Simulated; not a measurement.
Worked example: self-consistent single point of a (100) slab of LaAs (cut from a parent of space group no. 225; 8 atoms in the cell) in the unnamed code.

Level of theory: LDA (PW92), default PAW files made with PBE (plane waves; the unnamed code).

The change in words: vacuum of 3 angstrom (first run: 14 Å). Reference geometry:
```
LaAs
1.0
    4.40468     0.00000     0.00000
   -4.40468     4.40468     0.00000
    0.00000     0.00000    23.34379
As La
4 4
Direct
  0.00000   0.00000   0.29987
  0.00000   0.50000   0.43329
  0.00000   0.00000   0.56671
  0.00000   0.50000   0.70013
  0.00000   0.00000   0.43329
  0.00000   0.50000   0.29987
  0.00000   0.00000   0.70013
  0.00000   0.50000   0.56671
```

Reference input (self-consistent single point, DFT, LDA (PW92), plane waves, default PAW files made with PBE): basis.ecutwfc = 420 eV; kpoints.mp_grid.grid = 5 5 1; hamiltonian.xc = lda; hamiltonian.pseudopotentials = {kind: paw} (the program's default PAW files); scf.occupations.method = gaussian; scf.occupations.width = 0.1 eV. This run's input differs from it in these lines:

Unnamed-code input:
```diff
@@ -5,12 +5,12 @@
     - [-4.404681, 4.404681, 0.000000]
-    - [0.000000, 0.000000, 23.343790]
+    - [0.000000, 0.000000, 12.343772]
   atoms:
-    - { symbol: As, position: [0.000000, 0.000000, 0.299866] }
-    - { symbol: As, position: [0.000000, 0.500000, 0.433289] }
-    - { symbol: As, position: [0.000000, 0.000000, 0.566711] }
-    - { symbol: As, position: [0.000000, 0.500000, 0.700134] }
-    - { symbol: La, position: [0.000000, 0.000000, 0.433289] }
-    - { symbol: La, position: [0.000000, 0.500000, 0.299866] }
-    - { symbol: La, position: [0.000000, 0.000000, 0.700134] }
-    - { symbol: La, position: [0.000000, 0.500000, 0.566711] }
+    - { symbol: As, position: [0.000000, 0.000000, 0.121519] }
+    - { symbol: As, position: [1.000000, 0.500000, 0.373840] }
+    - { symbol: As, position: [0.000000, 0.000000, 0.626160] }
+    - { symbol: As, position: [1.000000, 0.500000, 0.878481] }
+    - { symbol: La, position: [0.000000, 0.000000, 0.373840] }
+    - { symbol: La, position: [1.000000, 0.500000, 0.121519] }
+    - { symbol: La, position: [0.000000, 0.000000, 0.878481] }
+    - { symbol: La, position: [1.000000, 0.500000, 0.626160] }
 basis:
```

The program printed (abridged):

```
SCF iter   1: F=—  HF=-43411.006563 eV  |F-HF|=—  |Δ(HF+E_count)|=         —  Δρ=4.72e-3  dr2=3.06e-2  ethr=1.77e-3  ⟨swp⟩=5.5  Hψ=1375  notcnv=0
all-band conjugate gradients solve this SCF's bands
preconditioner: auto → Resta (q_TF=auto, 2.374 Å⁻¹)
SCF iter   2: F=—  HF=-43410.991897 eV  |F-HF|=—  |Δ(HF+E_count)|=   1.47e-2  Δρ=2.38e-3  dr2=8.01e-3  ethr=2.94e-5  ⟨swp⟩=2.8  Hψ=674  notcnv=0  defer=36
   [... lines left out ...]
SCF iter   5: F=—  HF=-43410.990241 eV  |F-HF|=—  |Δ(HF+E_count)|=   2.04e-5  Δρ=5.59e-5  dr2=2.80e-5  ethr=1.28e-7  ⟨swp⟩=2.0  Hψ=651  notcnv=0  defer=36
SCF iter   6: F=—  HF=-43410.990203 eV  |F-HF|=—  |Δ(HF+E_count)|=   3.86e-5  Δρ=2.48e-5  dr2=1.04e-5  ethr=2.69e-8  ⟨swp⟩=2.0  Hψ=683  notcnv=0  defer=36
SCF iter   7: F=—  HF=-43410.990201 eV  |F-HF|=—  |Δ(HF+E_count)|=   1.16e-6  Δρ=7.86e-6  dr2=8.49e-7  ethr=1.00e-8  ⟨swp⟩=2.0  Hψ=379  notcnv=0  defer=36
SCF iter   8: F=-43410.990201 eV  HF=-43410.990201 eV  |F-HF|=1.48e-7  |Δ(HF+E_count)|=   3.09e-8  Δρ=3.26e-6  dr2=9.50e-8  ethr=9.62e-11  ⟨swp⟩=18.0  Hψ=2428  notcnv=0
SCF 1 converged in 8 iterations: F = -43410.990201 eV  dr2 = 9.50e-8
Free energy (F): -43410.990201 eV
Internal energy: -43410.977306 eV  (E = F + TS)
E sigma→0 (E₀):  -43410.983754 eV
Entropy (-TS):   -0.012895 eV (-1.612 meV/atom)
Fermi energy:    9.315419 eV
--- Forces (eV/Å), atoms counted from 1 ---
  atom   1  As     0.00000000     0.00000000     0.23106147
  atom   2  As     0.00000000     0.00000000     0.02838845
  atom   3  As     0.00000000     0.00000000    -0.02838845
  atom   4  As     0.00000000     0.00000000    -0.23106147
  atom   5  La     0.00000000     0.00000000     0.01442624
  atom   6  La     0.00000000     0.00000000     0.26562123
  atom   7  La     0.00000000     0.00000000    -0.26562123
  atom   8  La     0.00000000     0.00000000    -0.01442624
--- Stress (GPa, compression-positive) ---
       -5.139184       0.000000       0.000000
        0.000000      -5.139184       0.000000
        0.000000       0.000000      -3.063232
  P = ⅓ Tr σ = -4.4472 GPa (-44.472 kbar)
  The stress holds the Pulay correction. Without it, at fixed plane waves, as pw.x and ABINIT print it: P = -4.4618 GPa
```

The run converged in 8 iterations. Against the reference run the free energy goes down by 203 meV/atom and the largest force goes from 0.743 to 0.266 eV/Å. A gap of 3 Å is about the spacing between the slab's own layers, so the periodic images bond to each other and the cell is nearly bulk crystal: this run no longer describes a free surface.

The starting cell comes from a database of computed structures (which also holds hypothetical and non-ambient phases and stackings), without a prior relaxation at this level. The slab is cut from that crystal, and its faces are unrelaxed. Its lattice was rescaled by up to half a per cent. Spin polarisation is off, though cut faces can carry moments; the slab shows no gap.
